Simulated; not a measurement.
The reference is Pd in the fcc (Cu type) structure (space group Fm-3m, No. 225; a = 3.945 Å; relaxed with 0.1 eV smearing). Axes: x, y, z lie along the cube axes.

Structures relaxed with PBE, PAW, 420 eV (no spin-orbit coupling).

Base:

Simulated powder pattern, Cu Kα1, λ = 1.54056 Å (kinematic, ideal powder, no thermal factors, no anomalous dispersion; the 10 strongest lines at most, above 2 %, up to 2θ = 90°):

| 2θ (°) | I/Imax (%) | hkl |
|---|---|---|
| 39.53 | 100 | (111) |
| 45.97 | 48 | (200) |
| 67.04 | 29 | (220) |
| 80.71 | 34 | (311) |
| 85.11 | 10 | (222) |

Perturbation: uniaxial strain ε_zz = +1.00 %, all other strain components held at zero; the atoms relax in the strained cell.

After the change:

Simulated powder pattern, Cu Kα1, λ = 1.54056 Å (kinematic, ideal powder, no thermal factors, no anomalous dispersion; the 10 strongest lines at most, above 2 %, up to 2θ = 90°):

| 2θ (°) | I/Imax (%) | hkl |
|---|---|---|
| 39.39 | 100 | (111) |
| 45.49 | 16 | (002) |
| 45.97 | 31 | (200) |
| 66.66 | 19 | (202) |
| 67.04 | 9.6 | (220) |
| 79.92 | 12 | (113) |
| 80.62 | 23 | (311) |
| 84.76 | 10 | (222) |

The indices refer to the base's conventional cell; one index is shown for lines that coincide. The space group is now I4/mmm (No. 139).

Stability against distortions was not tested. The final runs are not spin-polarised.
